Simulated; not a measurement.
Starting structure for the (221) surface of rock-salt HfN in its 1x1 cell (cut with top plane Hf + N, bottom plane Hf + N), outermost plane spacing 0.76 Å in the ideal cut.

```
CELL_PARAMETERS angstrom
      3.21568     0.00000     0.00000
      0.00000     9.64703     0.00000
      0.00000     0.00000    26.00000
ATOMIC_POSITIONS crystal
  Hf 0.50000 0.72222 0.31051
  N  0.00000 0.22222 0.31051
  Hf 0.00000 0.44444 0.33967
  N  0.50000 0.94444 0.33967
  Hf 0.50000 0.16667 0.36882
  N  0.00000 0.66667 0.36882
  Hf 0.00000 0.88889 0.39797
  N  0.50000 0.38889 0.39797
  Hf 0.50000 0.61111 0.42712
  N  0.00000 0.11111 0.42712
  Hf 0.00000 0.33333 0.45627
  N  0.50000 0.83333 0.45627
  Hf 0.50000 0.05556 0.48542
  N  0.00000 0.55556 0.48542
  Hf 0.00000 0.77778 0.51458
  N  0.50000 0.27778 0.51458
  Hf 0.50000 0.50000 0.54373
  N  0.00000 0.00000 0.54373
  Hf 0.00000 0.22222 0.57288
  N  0.50000 0.72222 0.57288
  Hf 0.50000 0.94444 0.60203
  N  0.00000 0.44444 0.60203
  Hf 0.00000 0.66667 0.63118
  N  0.50000 0.16667 0.63118
  Hf 0.50000 0.38889 0.66033
  N  0.00000 0.88889 0.66033
  Hf 0.00000 0.11111 0.68949
  N  0.50000 0.61111 0.68949
```

Computed with PBE (plane waves to 420 eV, PAW).

Slab: 28 atoms, Hf14N14, 9.9 Å thick at the start (thin: gaps and levels are the slab's own); k 12x4x1, smearing 0.1 eV, dipole-corrected; all atoms relaxed; start symmetry kept, larger cells not searched; no spin, no spin-orbit, no U.

Problem. Which atoms move most when this structure relaxes, how far, and what energy is gained?

Solution. the energy falls by 3.88 eV. Moves over a fifth of the largest (Å, atoms counted from 1):

| atom | Δx | Δy | Δz |
|---|---|---|---|
| Hf5 | 0.00 | -0.10 | -0.31 |
| Hf23 | 0.00 | 0.10 | 0.31 |
| N2 | 0.00 | 0.16 | 0.19 |
| N28 | 0.00 | -0.16 | -0.19 |
| Hf1 | 0.00 | 0.07 | 0.16 |
| Hf27 | 0.00 | -0.07 | -0.16 |
| N4 | 0.00 | -0.10 | 0.13 |
| N26 | 0.00 | 0.10 | -0.13 |
| N6 | 0.00 | 0.05 | 0.04 |
| N10 | 0.00 | 0.03 | -0.06 |
| N20 | 0.00 | -0.03 | 0.06 |
| N24 | 0.00 | -0.05 | -0.04 |

Path of the relaxation:

| step | E − E_final (eV) | largest force component (eV/Å) |
|---|---|---|
| 1 | 3.883 | 5.129 |
| 2 | 0.368 | 1.420 |
| 3 | 0.187 | 0.615 |
| 4 | 0.021 | 0.252 |
| 5 | 0.003 | 0.123 |
| 6 | 0.000 | 0.048 |
| 7 | 0.000 | 0.017 |
